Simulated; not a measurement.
Start from Bi2Se3 in the Bi2Te3 type structure (space group R-3m, No. 166; a = 4.1444 Å, c = 28.4455 Å (hexagonal axes)).

Computed with PBE-D3(BJ) (plane waves to 420 eV, PAW, scalar-relativistic without spin-orbit coupling), earlier PAW set.

Before the change:

| Property | Value |
|---|---|
| In-plane lattice parameter a | 414.4 pm |
| Shortest interatomic distance | 286.3 pm |

Perturbation: a free-standing slab of 3 layers (15 atoms, 5 a layer) is cut normal to the stacking axis, with 15 Å of vacuum and the in-plane cell relaxed.

### Question
What does the calculation give for the excess energy per area of both faces after the change?

### Answer
The excess energy per area of both faces (slab less bulk energy over the cell's area: twice a surface energy) is 0.41 J/m².

### Question
Estimate the effect on the in-plane lattice parameter a.

### Answer
The in-plane lattice parameter a shrinks by 0.7 pm (414.4 pm → 413.7 pm).

### Question
What does the calculation give for the thickness between the outermost nuclei after the change?

### Answer
The thickness between the outermost nuclei comes out as 26.00 Å.

### Question
Estimate the effect on the shortest interatomic distance.

### Answer
The shortest interatomic distance drops by 0.4 pm, from 286.3 pm to 285.9 pm.

The excess energy carries the mismatch between the slab's and the bulk's meshes. Stability against distortions was not tested.

The program is an electronic-structure code.
